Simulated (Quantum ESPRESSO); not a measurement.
A self-consistent single point of a (001) slab of Se (cut from a parent of space group no. 152; 9 atoms in the cell) with Quantum ESPRESSO

Level of theory: PBE, PSlibrary PAW (PBE) pseudopotentials (plane waves; Quantum ESPRESSO).

The input file:

```fortran
&control
    calculation = 'scf',
    outdir = './tmp/',
    pseudo_dir = './',
    tprnfor = .true.,
    tstress = .true.,
/
&system
    ibrav = 0,
    nat = 9,
    ntyp = 1,
    ecutwfc = 30,
    ecutrho = 180,
    occupations = 'smearing',
    smearing = 'marzari-vanderbilt',
    degauss = 0.0036749,
/
&electrons
    conv_thr = 1e-8,
    mixing_beta = 0.4,
    mixing_mode = 'local-TF',
/
ATOMIC_SPECIES
Se    78.9710  Se.pbe-n-kjpaw_psl.1.0.0.UPF
ATOMIC_POSITIONS crystal
Se    0.2178900000    0.0000000000    0.2732540000
Se    0.0000000000    0.2178900000    0.3299400000
Se    0.7821100000    0.7821100000    0.3866270000
Se    0.2178900000    0.0000000000    0.4433130000
Se    0.0000000000    0.2178900000    0.5000000000
Se    0.7821100000    0.7821100000    0.5566870000
Se    0.2178900000    0.0000000000    0.6133730000
Se    0.0000000000    0.2178900000    0.6700600000
Se    0.7821100000    0.7821100000    0.7267460000
K_POINTS automatic
7 7 1  0 0 0
CELL_PARAMETERS angstrom
   4.5048201908    -0.0000001101     0.0000000000
  -2.2524101908     3.9012888899     0.0000000000
   0.0000000000     0.0000000000    29.2768000000
```

Output, abridged:

```
     file Se.pbe-n-kjpaw_psl.1.0.0.UPF: wavefunction(s)  4S renormalized
     Message from routine setup:
     using ibrav=0 with symmetry is DISCOURAGED, use correct ibrav instead
     G-vector sticks info
     --------------------
     sticks:   dense  smooth     PW     G-vecs:    dense   smooth      PW
     Sum         913     595    169               141645    77047   12033

     bravais-lattice index     =            0
     lattice parameter (alat)  =       8.5129  a.u.
     unit-cell volume          =    3472.2083 (a.u.)^3
     number of atoms/cell      =            9
     number of atomic types    =            1
     number of electrons       =        54.00
     number of Kohn-Sham states=           32
     kinetic-energy cutoff     =      30.0000  Ry
     charge density cutoff     =     180.0000  Ry
     scf convergence threshold =      1.0E-08
     mixing beta               =       0.4000
     number of iterations used =            8  local-TF  mixing
     Exchange-correlation= SLA  PW   PBX  PBC
                           (   1   4   3   4   0   0   0)

     crystal axes: (cart. coord. in units of alat)
               a(1) = (   1.000000  -0.000000   0.000000 )
               a(2) = (  -0.500000   0.866025   0.000000 )
               a(3) = (   0.000000   0.000000   6.498994 )

     reciprocal axes: (cart. coord. in units 2 pi/alat)
               b(1) = (  1.000000  0.577350 -0.000000 )
               b(2) = (  0.000000  1.154701 -0.000000 )
               b(3) = ( -0.000000 -0.000000  0.153870 )

     ./Se.pbe-n-kjpaw_psl.1.0.0.UPF
     Pseudo is Projector augmented-wave + core cor, Zval =  6.0
     Shape of augmentation charge: PSQ
     Using radial grid of 1211 points,  4 beta functions with:
     Q(r) pseudized with 0 coefficients

     atomic species   valence    mass     pseudopotential
     Se                6.00    78.97100     Se( 1.00)

      2 Sym. Ops. (no inversion) found

   Cartesian axes

     site n.     atom                  positions (alat units)
         1        Se     tau(   1) = (   0.2178900  -0.0000000   1.7758761  )
         2        Se     tau(   2) = (  -0.1089450   0.1886983   2.1442781  )
         3        Se     tau(   3) = (   0.3910550   0.6773271   2.5126866  )
         4        Se     tau(   4) = (   0.2178900  -0.0000000   2.8810886  )
         5        Se     tau(   5) = (  -0.1089450   0.1886983   3.2494971  )
         6        Se     tau(   6) = (   0.3910550   0.6773271   3.6179055  )
         7        Se     tau(   7) = (   0.2178900  -0.0000000   3.9863075  )
         8        Se     tau(   8) = (  -0.1089450   0.1886983   4.3547160  )
         9        Se     tau(   9) = (   0.3910550   0.6773271   4.7231180  )

     number of k points=    16  Marzari-Vanderbilt smearing, width (Ry)=  0.0037
                       cart. coord. in units 2pi/alat
        k(    1) = (   0.0000000   0.0000000   0.0000000), wk =   0.0408163
        k(    2) = (   0.0000000   0.1649572   0.0000000), wk =   0.1632653
        k(    3) = (   0.0000000   0.3299144   0.0000000), wk =   0.1632653
   [... 13 lines left out ...]

     Dense  grid:   141645 G-vectors     FFT dimensions: (  40,  40, 240)

     Smooth grid:    77047 G-vectors     FFT dimensions: (  30,  30, 200)

     Initial potential from superposition of free atoms

     starting charge      53.9993, renormalised to      54.0000

     negative rho (up, down):  6.591E-04 0.000E+00

     Self-consistent Calculation

     iteration #  1     ecut=    30.00 Ry     beta= 0.40
     Davidson diagonalization with overlap
     ethr =  1.00E-02,  avg # of iterations =  2.0

     Threshold (ethr) on eigenvalues was too large:
     Diagonalizing with lowered threshold

     Davidson diagonalization with overlap
     ethr =  5.76E-04,  avg # of iterations =  2.0

     negative rho (up, down):  8.394E-04 0.000E+00

     total energy              =   -1703.81223885 Ry
     estimated scf accuracy    <       0.29053697 Ry

     iteration #  2     ecut=    30.00 Ry     beta= 0.40
     Davidson diagonalization with overlap
     ethr =  5.38E-04,  avg # of iterations =  1.0

     negative rho (up, down):  1.482E-03 0.000E+00

     total energy              =   -1703.79236220 Ry
     estimated scf accuracy    <       0.12736728 Ry

     iteration #  3     ecut=    30.00 Ry     beta= 0.40
     Davidson diagonalization with overlap
     ethr =  2.36E-04,  avg # of iterations =  2.0

     negative rho (up, down):  2.430E-03 0.000E+00

     total energy              =   -1703.80240291 Ry
     estimated scf accuracy    <       0.01071564 Ry

   [... 10 blocks of this kind left out ...]

     iteration # 14     ecut=    30.00 Ry     beta= 0.40
     Davidson diagonalization with overlap
     ethr =  2.37E-10,  avg # of iterations =  2.6

     negative rho (up, down):  7.372E-04 0.000E+00

     total energy              =   -1703.80392334 Ry
     estimated scf accuracy    <       0.00000007 Ry

     iteration # 15     ecut=    30.00 Ry     beta= 0.40
     Davidson diagonalization with overlap
     ethr =  1.26E-10,  avg # of iterations =  2.0

     negative rho (up, down):  7.218E-04 0.000E+00

     End of self-consistent calculation

          k = 0.0000 0.0000 0.0000 (  9679 PWs)   bands (ev):

   -16.3921 -15.9812 -15.3874 -14.5640 -13.5821 -12.5995 -11.7116 -10.9561
   -10.5509  -5.5360  -5.0669  -4.6640  -4.4298  -4.4189  -4.3097  -4.1376
    -4.1120  -2.8567  -2.7798  -2.5819  -2.4570  -2.1845  -2.0143  -1.5750
    -1.3625  -1.3108  -0.8699  -0.8426   0.6119   0.6224   0.6566   0.9454

          k = 0.0000 0.1650 0.0000 (  9689 PWs)   bands (ev):

   -16.3325 -15.9259 -15.3356 -14.5291 -13.5670 -12.5971 -11.7638 -11.0530
   -10.6896  -5.6636  -5.2365  -4.9720  -4.7719  -4.5772  -4.3628  -4.1759
    -4.1360  -2.9143  -2.6832  -2.5716  -2.4014  -2.2112  -1.9789  -1.6395
    -1.3912  -1.2308  -1.0173  -0.7811   0.7323   0.8116   0.9730   1.0576

   [... 14 blocks of this kind left out ...]

     the Fermi energy is    -0.6515 ev

!    total energy              =   -1703.80392337 Ry
     estimated scf accuracy    <          9.0E-09 Ry
     smearing contrib. (-TS)   =      -0.00000306 Ry
     internal energy E=F+TS    =   -1703.80392031 Ry

     The total energy is F=E-TS. E is the sum of the following terms:
     one-electron contribution =   -1286.31282294 Ry
     hartree contribution      =     659.19029909 Ry
     xc contribution           =     -57.17641146 Ry
     ewald contribution        =     505.34902554 Ry
     one-center paw contrib.   =   -1524.85401053 Ry

     convergence has been achieved in  15 iterations

     negative rho (up, down):  7.218E-04 0.000E+00

     Forces acting on atoms (cartesian axes, Ry/au):

     atom    1 type  1   force =    -0.01502170    0.02090777    0.04172515
     atom    2 type  1   force =     0.01951176   -0.00588837   -0.05871127
     atom    3 type  1   force =    -0.00892825   -0.01933409    0.00555182
     atom    4 type  1   force =     0.01165122    0.00156888   -0.00029723
     atom    5 type  1   force =    -0.00598445    0.01036538    0.00000000
     atom    6 type  1   force =    -0.00718430   -0.00930581    0.00029723
     atom    7 type  1   force =     0.02120794   -0.00193496   -0.00555182
     atom    8 type  1   force =    -0.00465641   -0.01984187    0.05871127
     atom    9 type  1   force =    -0.01059581    0.02346306   -0.04172515

     Total force =     0.117987     Total SCF correction =     0.000205

     negative rho (up, down):  7.218E-04 0.000E+00
          total   stress  (Ry/bohr**3)                   (kbar)     P=       -1.72
  -0.00001213   0.00000502  -0.00001200           -1.78        0.74       -1.76
   0.00000502  -0.00001793  -0.00000693            0.74       -2.64       -1.02
  -0.00001200  -0.00000693  -0.00000509           -1.76       -1.02       -0.75

   JOB DONE.
```

The run converged in 15 iterations.

The starting cell comes from a database of computed structures (which also holds hypothetical and non-ambient phases and stackings), without a prior relaxation at this level. The slab is cut from that crystal, and its faces are unrelaxed. Spin polarisation is off, though cut faces can carry moments; the slab shows no gap. Forces in this geometry exceed 1 eV/Å.

Cost on one core of a shared machine: roughly 2 min.
